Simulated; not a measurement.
Starting structure for a constructed model of the (111) surface of fcc Ag, (√3x√3)R30° layer of Li, one a cell, in the other hollow (bottom of the slab: a bare face, its two planes held).

```yaml
crystal:
  lattice:
    - [4.40007, 2.54038, 0.00000]
    - [-4.40007, 2.54038, 0.00000]
    - [0.00000, 0.00000, 30.50000]
  atoms:
    - { symbol: Ag, position: [0.00000, 0.66667, 0.26610] }
    - { symbol: Ag, position: [0.33333, 0.33333, 0.26610] }
    - { symbol: Ag, position: [0.66667, 0.00000, 0.26610] }
    - { symbol: Ag, position: [0.00000, 0.33333, 0.34463] }
    - { symbol: Ag, position: [0.33333, 0.00000, 0.34463] }
    - { symbol: Ag, position: [0.66667, 0.66667, 0.34463] }
    - { symbol: Ag, position: [0.00000, 0.00000, 0.42316] }
    - { symbol: Ag, position: [0.33333, 0.66667, 0.42316] }
    - { symbol: Ag, position: [0.66667, 0.33333, 0.42316] }
    - { symbol: Ag, position: [0.00000, 0.66667, 0.50169] }
    - { symbol: Ag, position: [0.33333, 0.33333, 0.50169] }
    - { symbol: Ag, position: [0.66667, 0.00000, 0.50169] }
    - { symbol: Ag, position: [0.00000, 0.33333, 0.58021] }
    - { symbol: Ag, position: [0.33333, 0.00000, 0.58021] }
    - { symbol: Ag, position: [0.66667, 0.66667, 0.58021] }
    - { symbol: Ag, position: [0.00000, 0.00000, 0.65874] }
    - { symbol: Ag, position: [0.33333, 0.66667, 0.65874] }
    - { symbol: Ag, position: [0.66667, 0.33333, 0.65874] }
    - { symbol: Li, position: [0.00000, 0.33333, 0.73390] }
```

Method: PBE (plane waves to 420 eV, PAW).

Set-up: 19 atoms, 14.3 Å thick at the start; mesh 9x9x1; 0.1 eV smearing; dipole correction on; 6 atoms held, the rest relaxed; held to the start's symmetry, so lower structures may exist; no spin, no spin-orbit, no U. Held atoms (counted from 1): 1, 2, 3, 4, 5, 6.

Question: Which atoms move most when this structure relaxes, how far, and what energy is gained?

Answer: the energy falls by 0.082 eV. In PBE it is, or lies within 0.01 eV a 1x1 cell of, the lowest of the 2 structures of its composition computed so far; larger cells were not tried. Moves over a fifth of the largest (Å, atoms counted from 1):

```csv
atom,Δx,Δy,Δz
Li19,0.00,0.00,-0.29
```

Path of the relaxation:

```tsv
step	E − E_final (eV)	largest force component (eV/Å)
1	0.082	0.495
2	0.006	0.115
3	0.001	0.058
4	0.000	0.004
```
